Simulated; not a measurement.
**A computed series for WSi2: element substitutions**

Base system: WSi₂ (space group I4/mmm, No. 139; a = 3.2292 Å, c = 7.8672 Å).

Each row replaces one element on all its sites; cell and atoms are relaxed.

Method: PBE, PAW, cutoff 420 eV, no SOC.

Candidates:
(a) W → Mo
(b) Si → P
(c) W → C
(d) Si → Mg

For the base:

| Property | Result |
|---|---|
| Lattice parameter a | 3.229 Å |

Order them by lattice parameter a, highest first.

(b) Si → P (3.243 Å), (a) W → Mo (3.217 Å), (d) Si → Mg (2.798 Å), (c) W → C (2.708 Å)

Swap products start from the parent's structure and symmetry; they can be hypothetical, and stability was not tested. No spin polarisation for MoSi2, WP2 and Mg2W. Si2C and Mg2W changed shape or symmetry markedly on relaxing and may have left the parent's structure type.
